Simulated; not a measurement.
Start of a relaxation of zinc blende ZnTe, (001) cell, strained to ZnSe (held in plane at the lattice of ZnSe):

```xyz
4
Lattice="4.0540 0.0000 0.0000 0.0000 4.0540 0.0000 0.0000 0.0000 6.4791" Properties=species:S:1:pos:R:3 pbc="T T T"
Zn     0.0000     0.0000     0.0000
Te     2.0270     0.0000     1.6198
Zn     2.0270     2.0270     3.2396
Te     0.0000     2.0270     4.8594
```

The numbers are results of PBE (plane waves to 420 eV, PAW), not measurements. Spin–orbit coupling is left out. Its k-point mesh 8×8×5, Fermi–Dirac width 0.01 eV.

Held fixed: cell quantities a, b, angles; free forces relaxed under 0.01 eV/Å.

What does it relax into, and how much energy is released?

The energy falls by 0.019 eV, and the end has space group I-4m2, which the start had and the run cannot lower.

```xyz
4
Lattice="4.0540 0.0000 0.0000 0.0000 4.0540 0.0000 0.0000 0.0000 6.6396" Properties=species:S:1:pos:R:3 pbc="T T T"
Zn     0.0000     0.0000     0.0000
Te     2.0270     0.0000     1.6599
Zn     2.0270     2.0270     3.3198
Te     0.0000     2.0270     4.9797
```
